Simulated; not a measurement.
Worked calculations on one periodic cell of amorphous silicon oxynitride (Si24O36N8): Si24O36N8, 68 atoms, volume 908.4 Å³, made by a melt-quench on the CHGNet potential and relaxed with DFT. O and N atoms were pushed apart under 1.9 Å during the dynamics, to hinder bonds among them. It is a model cell: composition and starting density were chosen by hand, and all elements were melted together. Cycles of charging were run to anneal it. These are PBE, scalar-relativistic without spin-orbit coupling (plane waves to 420 eV, PAW) values and carry that method's errors. Sampling: a 2×2×2 Γ-centred mesh; Fermi-Dirac width 0.02 eV; no spin polarisation. Its volume was relaxed, its shape was free, and it stands at a mean pressure of 0.0 GPa with stress components up to 0.1 GPa; the relaxation ran on the zone centre alone. Its density went from a set 2.55 to 2.49 g/cm³. The cell is small and was quenched far faster than a real film, so it is one sample of the glass.

Q: Count formal charges (Si +4, O -2, N -3). What does the count lead one to expect at the Fermi level, and what does the calculation give?

A: 24 × (+4) + 36 × (-2) + 8 × (-3) = 0. The charges balance, so the anion-derived valence states can be full and a gap can open. On this mesh the highest filled and lowest empty level lie 4.50 eV apart, the PBE gap of this cell, with a localised state at one edge or both.

Four energies for a hole at PBE on the zone centre alone (charged cells in a uniform background, spin-polarised): neutral at the neutral geometry -38829.649 eV; charged at the neutral geometry -38832.630 eV; charged and relaxed -38832.844 eV; neutral at the charged geometry -38829.369 eV.

Q: Find the two relaxation energies and their sum, the reorganisation energy.

A: On charging: -38832.630 − (-38832.844) = 0.214 eV. On discharging: -38829.369 − (-38829.649) = 0.280 eV. The sum is 0.494 eV. The carrier's level spreads over 7 of the 68 atoms' worth, so it counts as partly localised, most on one N atom with neighbours Si 1.74 Å, Si 1.74 Å, Si 1.77 Å (neutral geometry). The values are uncorrected: the image energy of a point charge in this cell, 2.84 × 14.40 / (2 × 9.7) = 2.1 eV before screening, is screened by electrons alone at the fixed geometry and by ions too after relaxing, and the carrier can be spread before it relaxes, so each term can be off by up to that value times 1/ε∞, some tenths of an eV. PBE's self-interaction favours spread-out carriers, so a hybrid can localise more.
